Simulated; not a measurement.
**BN: strain tensor (xx, yy, zz, yz, xz, xy) = (+0.44, +0.73, −2.27, −0.31, +0.60, −0.15) %**

Consider BN in the h-BN type structure (space group P6_3/mmc, No. 194; a = 2.501 Å, c = 6.526 Å; layered, stacked along the Cartesian z axis). Axes: x lies along a and z along c of the hexagonal cell.

It is then changed as follows: strain tensor (xx, yy, zz, yz, xz, xy) = (+0.44, +0.73, −2.27, −0.31, +0.60, −0.15) %; the atoms relax in the strained cell.

Calculations: r2SCAN+rVV10/PAW, scalar-relativistic without spin-orbit coupling. Γ-centred 15×15×5 mesh, Fermi–Dirac width 0.05 eV.

```csv
quantity,base,changed,shift
volume per atom,8.83 Å³,8.74 Å³,-0.100 Å³
space group,P6_3/mmc (No. 194),P-1 (No. 2),–
shortest interatomic distance,1.444 Å,1.450 Å,+0.0067 Å
energy relative to the base (free energy F),0 meV/atom,+2.9 meV/atom,+2.9 meV/atom
band gap,4.74 eV,4.66 eV,-0.08 eV
gap character,–,"indirect, k = (0.400, 0.267, 0) in the run's primitive reciprocal basis → Z",–
smallest direct gap,5.18 eV,5.05 eV,-0.13 eV
"valley order (the lowest conduction-band minima on the path, energy above the VBM, named in the base's zone)",–,"M (1/2, 1/2, 0) 4.66 eV; M (0, 1/2, 0) 4.66 eV; M (1/2, 0, 0) 4.68 eV; L (1/2, 1/2, 1/2) 5.09 eV",–
"stress (xx, yy, zz, yz, xz, xy; compression positive)",–,"(-5.51, -7.60, 0.95, 0.08, -0.13, 1.05) GPa",–
```

Gaps are read on the SCF mesh and a high-symmetry path. No phonon test of stability was made. k-point labels follow each cell's own Brillouin zone.
